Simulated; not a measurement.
## Elastic constant C12 of cubic perovskite SrVO₃ at several levels of theory

No measured value is used here.

```json
[
 {"level (code)": "LDA", "value (GPa)": "134", "cell (Å³/atom)": "10.74"},
 {"level (code)": "PBEsol", "value (GPa)": "125", "cell (Å³/atom)": "11.06"},
 {"level (code)": "PBE+U", "value (GPa)": "121", "cell (Å³/atom)": "11.54"},
 {"level (code)": "r²SCAN+U", "value (GPa)": "145", "cell (Å³/atom)": "11.27"},
 {"level (code)": "r²SCAN", "value (GPa)": "130", "cell (Å³/atom)": "11.22"}
]
```

The crystal itself was run without spin with LDA, PBEsol, PBE+U, r²SCAN+U, r²SCAN; a magnetic state was not tried in these runs. PBE+U takes U_eff V 3.25 eV. r²SCAN+U takes U_eff V 3.25 eV. Each level is taken at its own relaxed cell. Cutoffs differ between the levels. The program's density-functional and Hartree–Fock values are scalar-relativistic unless marked +SOC, with PAW data made under PBE.

The program is an electronic-structure code.
